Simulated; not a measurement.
Candidates (primitive cells; geometry: cell and atoms relaxed with PBE):
A. monolayer PtS₂, a = 3.575 Å, b = 3.575 Å, c = 18.793 Å, α = 90.00°, β = 90.00°, γ = 120.00°
B. monolayer HfS$_{2}$, a = b = 3.652 Å, c = 18.938 Å, α = β = 90.00°, γ = 120.00°
C. monolayer ZrSe2, a = 3.799 Å, b = 3.799 Å, c = 19.100 Å, α = 90.00°, β = 90.00°, γ = 120.00°

Q: Rank these by band gap (lowest first), as PBE, rigid bands run with an electronic-structure code gives it.

A: C (0.50 eV), B (1.31 eV), A (1.76 eV)

Spin-orbit coupling is left out.

Model free-standing layer, not matched to a measured one here: monolayer HfS2, monolayer PtS2, monolayer ZrSe2.
